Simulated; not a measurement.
**Several settings converged on TiZn3 (P4mm, 4 atoms in the cell)**

```
TiZn3
1.0
    3.86919     0.00000     0.00000
    0.00000     3.86919     0.00000
    0.00000     0.00000     3.86919
Ti Zn
1 3
Direct
  0.00000   0.00000   0.01292
  0.00000   0.50000   0.50000
  0.50000   0.00000   0.50000
  0.50000   0.50000   0.00000
```

Base method: LDA (PW92), default PAW files made with PBE (plane waves).

Base settings: basis.ecutwfc = 420 eV; kpoints.mp_grid.grid = 9 9 9; hamiltonian.xc = lda; hamiltonian.pseudopotentials = {kind: paw} (the program's default PAW files); scf.occupations.method = fermi_dirac; scf.occupations.width = 0.1 eV.

The count of work is k-points × plane waves × bands × iterations; it is no time. 

**The k-point mesh at a smearing width of 0.02 eV**

In this ladder: scf.occupations.width = 0.02 eV.

Only quantities that move along the ladder and can be compared are tabulated.

```tsv
kpoints.mp_grid.grid	free energy less the last step's (meV/atom)	pressure (GPa)	largest difference of a force vector from the last step's (eV/Å)	count of work / last
3 3 3	11.02	-5.55	0.018	0.0083
4 4 4	30.63	-5.14	0.033	0.025
5 5 5	10.77	-5.47	0.041	0.032
6 6 6	3.30	-5.51	0.024	0.055
8 8 8	1.99	-5.51	0.009	0.10
9 9 9	1.13	-5.57	0.010	0.10
11 11 11	1.23	-5.57	0.005	0.17
17 17 17	0.08	-5.58	0.000	0.56
20 20 20	0.00	-5.58	0.000	1.0
```

Coarsest kpoints.mp_grid.grid that holds the pressure within 0.1 GPa of the last step, with all finer ones: 6 6 6, at 0.055 of the last step's count of work; the step before is off by 0.11 GPa.

Coarsest kpoints.mp_grid.grid that holds the forces within 0.02 eV/Å of the last step, with all finer ones: 8 8 8, at 0.10 of the last step's count of work; the step before is off by 0.024 eV/Å.

Coarsest kpoints.mp_grid.grid that holds the free energy within 1 meV/atom of the last step, with all finer ones: 17 17 17; the step before is off by 1.2 meV/atom.

**The width of Fermi-Dirac smearing**

In this ladder: kpoints.mp_grid.grid = 15 15 15.

Narrow widths need finer meshes than wide ones, so the last steps can hold mesh noise.

Only quantities that move along the ladder and can be compared are tabulated; pressure and forces are left out.

| scf.occupations.width | free energy less the last step's (meV/atom) | energy extrapolated to zero width less the last step's (meV/atom) |
|---|---|---|
| 1 eV | -909.26 | -64.61 |
| 0.5 eV | -249.65 | -19.94 |
| 0.3 eV | -96.05 | -8.79 |
| 0.2 eV | -43.93 | -3.55 |
| 0.1 eV | -9.50 | -0.54 |
| 0.05 eV | 0.00 | 0.00 |

Widest scf.occupations.width that holds the free energy within 5 meV/atom: not settled: the last two steps still differ by 9.5 meV/atom, over half the tolerance, so the ladder does not show it.

Widest scf.occupations.width that holds the energy extrapolated to zero width within 2 meV/atom of the last step, with all finer ones: 0.1 eV; the step before is off by 3.6 meV/atom.

The extrapolation to zero width removes most of the smearing's effect on the energy.

**The width of cold smearing**

In this ladder: kpoints.mp_grid.grid = 15 15 15; scf.occupations.method = cold.

Narrow widths need finer meshes than wide ones, so the last steps can hold mesh noise.

Only quantities that move along the ladder and can be compared are tabulated; pressure and forces are left out.

```csv
scf.occupations.width,free energy less the last step's (meV/atom)
1 eV,-4.82
0.5 eV,2.02
0.3 eV,0.88
0.2 eV,0.18
0.1 eV,0.01
0.05 eV,0.00
```

Widest scf.occupations.width that holds the free energy within 0.5 meV/atom of the last step, with all finer ones: 0.2 eV; the step before is off by 0.88 meV/atom.

On the base run: the starting cell comes from a database of computed structures (which also holds hypothetical and non-ambient phases and stackings), without a prior relaxation at this level. Its lattice was rescaled by up to half a per cent. One atom was moved a little off its site on purpose. Spin polarisation is off. In the base run, with a pressure of about -5 GPa the cell is away from its equilibrium volume at this level. The program's pressure includes its estimate of the finite-basis (Pulay) stress.

Left out of this page: 4 runs of the series outside the window shown, repeating another row's setting, or not comparable.

Keys are those of the program.
